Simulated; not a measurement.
**A computed series for TiB2: alloy series**

Base system: TiB2 (space group P6/mmm, No. 191; a = 3.0318 Å, c = 3.2243 Å).

The other end (x = 1) is HfB2 (space group P6/mmm, No. 191): 9.96 Å³/atom, gap zero.

Hf replaces a fraction x of Ti; each row is one arrangement (x, atoms in the cell, starting space group or random), fully relaxed.

Calculations: plane-wave PAW DFT at the PBE level (unnamed code 420 eV), without spin-orbit coupling, earlier PAW set.

Notes on the quantities. deviation of the volume from the linear: Vegard-type) interpolation.

| change | density | shortest interatomic distance | deviation of the volume from the linear |
|---|---|---|---|
| base | 4.50 g/cm³ | 1.750 Å | – |
| x(Hf) = 0.25, 12 atoms, P6/mmm | 6.32 g/cm³ | 1.741 Å | +0.4 % |
| x(Hf) = 0.25, 12 atoms, Pmmm | 6.32 g/cm³ | 1.743 Å | +0.4 % |
| x(Hf) = 0.25, 12 atoms, Immm | 6.33 g/cm³ | 1.743 Å | +0.3 % |
| x(Hf) = 0.333, 9 atoms, P6/mmm | 6.90 g/cm³ | ___ | +0.5 % |
| x(Hf) = 0.5, 12 atoms, Cmcm | 8.03 g/cm³ | 1.785 Å | +0.4 % |
| x(Hf) = 0.5, 12 atoms, C2/m | 8.02 g/cm³ | 1.751 Å | +0.5 % |
| x(Hf) = 0.75, 12 atoms, Pmmm | 9.62 g/cm³ | 1.775 Å | +0.3 % |

Problem. Estimate the withheld entry. The shortest distance depends on the arrangement as well as on x (compare the two rows at x = 0.5), so the trend in x gives only a rough value.

Solution. 
- x(Hf) = 0.333, 9 atoms, P6/mmm, shortest interatomic distance: 1.733 Å (calculated). This is below what interpolation in x suggests: the boron hexagons above and below Hf widen, which shortens the B–B bonds between them.

Each cell is one ordered arrangement of few atoms, which overstates ordering effects compared with a random alloy. Stability against distortions was not tested. The final runs are not spin-polarised.
